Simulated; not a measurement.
**C49 TiSi2 (0 1 0) on silicon (0 0 1) (film strained to the substrate, started from cuts of the bulks and a machine-learned relaxation; slabs Si48 and Ti20Si40, both on their formulas)**

A periodic stack without vacuum, C49 TiSi2 (0 1 0) on silicon (0 0 1) (film strained to the substrate, started from cuts of the bulks and a machine-learned relaxation; slabs Si48 and Ti20Si40, both on their formulas): substrate slab Si48, film Ti20Si40, surface cells [[2, 0], [2, 2]] and [[-1, 2], [-2, -1]], film strained by -3.3 and -2.5 %, outermost planes Si/Si and Si/Si as cut, which need not be the usual terminations.

The start was prepared with a machine-learned potential, and the result is one local minimum, with the in-plane cell held and forces under 0.04 eV/Å; the film can end far from its bulk form.

All values below come from PBE (plane waves to 420 eV, PAW). Scalar-relativistic, without spin–orbit coupling; the runs are not spin-polarised; PBE gaps are too small against experiment. Its k-point mesh 4×4×1, Fermi–Dirac width 0.05 eV.

* **interface area**: 59.8 Å²
* **period**: 30.99 Å
* **heights between the nearest atoms of the two slabs at the two interfaces**: 1.36 and 1.36 Å
* **Si–Si contacts across the interfaces within 1.22 times the sum of covalent radii**: 12, mean 2.45 Å
* **Si–Ti contacts across the interfaces within 1.22 times the sum of covalent radii**: 8, mean 2.71 Å
* **hole barrier (PBE)**: 0.30 eV
* **electron barrier (PBE)**: 0.31 eV

```xyz
108
Lattice="7.7356 0.0001 -0.0410 0.0001 7.7357 0.0394 0.1570 1.7710 31.0030" Properties=species:S:1:pos:R:3 pbc="T T T"
Si     8.1548     7.9008     2.3286
Si     4.2605     7.8274     2.3016
Si     8.1532     3.8932     2.2695
Si     4.2616     3.8191     2.3383
Si     2.3248     7.8146     0.9440
Si     6.1821     8.4857     1.0805
Si     2.3406     3.9213     0.9307
Si     6.2197     3.2502     1.0592
Si     6.2212     1.9700     5.0359
Si     2.3548     1.9739     5.1580
Si     6.2214     5.8562     5.0301
Si     2.3517     5.8508     4.9753
Si     8.2021     2.0190     3.7323
Si     4.2279     1.9412     3.7528
Si     8.1026     5.8837     3.5944
Si     4.3245     5.8321     3.6151
Si     8.1751     7.7407     7.8032
Si     4.2986     7.7540     7.8166
Si     8.1581     3.9093     7.7390
Si     4.3105     3.9290     7.7661
Si     2.3582     7.7252     6.4572
Si     6.2345     7.7662     6.4393
Si     2.3630     3.9532     6.4231
Si     6.2224     3.9134     6.3807
Si     6.2441     1.9588    10.4801
Si     2.3850     1.9997    10.5026
Si     6.2562     5.8117    10.5382
Si     2.3805     5.7719    10.5369
Si     8.1797     1.9710     9.1023
Si     4.3036     1.9845     9.1153
Si     8.1684     5.7962     9.1528
Si     4.3206     5.8159     9.1795
Si     8.2517     7.7835    13.1665
Si     4.2771     7.7061    13.1892
Si     8.1543     3.8933    13.3046
Si     4.3766     3.8408    13.3270
Si     2.3892     7.7511    11.8026
Si     6.2577     7.7547    11.8840
Si     2.3909     3.8742    11.9852
Si     6.2567     3.8689    11.8896
Si     6.3002     1.2370    15.8417
Si     2.4183     1.9060    16.0147
Si     6.2612     6.4720    15.8605
Si     2.4030     5.8000    16.0338
Si     8.2185     1.8974    14.6171
Si     4.3269     1.8237    14.5934
Si     8.2193     5.9058    14.5823
Si     4.3255     5.8311    14.6525
Ti     3.1988     5.3700    29.3978
Ti     6.3484     3.7833    29.5764
Ti     1.7607     2.1972    29.3873
Ti     4.8086     8.4350    29.4143
Ti     0.1512     6.8672    29.4304
Ti     5.5541     6.1140    25.4067
Ti     0.9017     4.5743    25.4105
Ti     4.0161     3.0326    25.3865
Ti     7.0996     1.4928    25.3747
Ti     2.4590     7.6712    25.3907
Si     3.2316     5.3498    24.7902
Si     6.3233     3.8067    24.7562
Si     1.6799     2.2631    24.7826
Si     4.7815     8.4492    24.8095
Si     0.1300     6.8995    24.8269
Si     5.5305     6.1307    30.1070
Si     1.0343     4.4872    30.1953
Si     3.9330     3.0713    30.1709
Si     7.1728     9.1659    30.1093
Si     2.4845     7.6443    30.5748
Si     4.0109     6.9018    27.4372
Si     7.1144     5.3379    27.4486
Si     2.4696     3.7935    27.4247
Si     5.5612     2.2488    27.4419
Si     0.9284     8.4204    27.4599
Si     4.7871     4.5627    27.4598
Si     0.1526     3.0239    27.4755
Si     3.2466     9.2087    27.4477
Si     6.3379     7.6611    27.4474
Si     1.6927     6.1138    27.4405
Ti     4.0012     6.9149    22.5528
Ti     7.0841     5.3750    22.5157
Ti     2.4435     3.8174    22.5727
Ti     5.5389     2.2606    22.5081
Ti     0.8864     8.4563    22.5768
Ti     4.7506     4.6221    18.5347
Ti     0.0933     3.0542    18.5487
Ti     3.1408     1.5569    18.5367
Ti     6.2899     7.7052    18.3446
Ti     1.7029     6.1197    18.5675
Si     3.8686     7.0011    17.7741
Si     7.1068     5.3579    17.8136
Si     2.4149     3.8455    17.3895
Si     5.4641     2.3240    17.8159
Si     0.9697     8.4175    17.7894
Si     4.7724     4.5893    23.1371
Si     0.1211     3.0400    23.1542
Si     3.2227     1.4903    23.1421
Si     6.3149     7.6825    23.1664
Si     1.6712     6.1388    23.1746
Si     3.2098     5.3756    20.5245
Si     6.3009     3.8283    20.4757
Si     1.6556     2.2806    20.5158
Si     4.7501     8.4654    20.4889
Si     0.1157     6.9263    20.5039
Si     5.5237     6.1509    20.4745
Si     0.8913     4.5873    20.5275
Si     3.9743     3.0690    20.5036
Si     7.0770     1.5048    20.4416
Si     2.4334     7.6963    20.5388
```
